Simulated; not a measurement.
The parent structure is Al in the fcc (Cu type) structure (space group Fm-3m, No. 225; a = 3.994 Å; relaxed with 0.1 eV smearing). Axes: x, y, z lie along the cube axes.

Calculations: r2SCAN/PAW, no spin-orbit coupling.

Strains are applied to the cell and any free atomic positions relax.

One change was made to it. Results:

The energy grows by 0.6 meV/atom; the shortest interatomic distance decreases by 0.024 Å to 2.800 Å.

Q: What was done to the base?
(A) tensor shear ε_xy = +0.86 %
(B) tensor shear ε_xy = +2.00 %
(C) tensor shear ε_xy = +1.71 %
(D) tensor shear ε_xy = +0.29 %

A: A, tensor shear ε_xy = +0.86 %. For comparison, the shortest interatomic distance in the other runs: tensor shear ε_xy = +0.29 % gives 2.816 Å; tensor shear ε_xy = +2.00 % gives 2.767 Å; tensor shear ε_xy = +1.71 % gives 2.776 Å.

Stability against distortions was not tested.
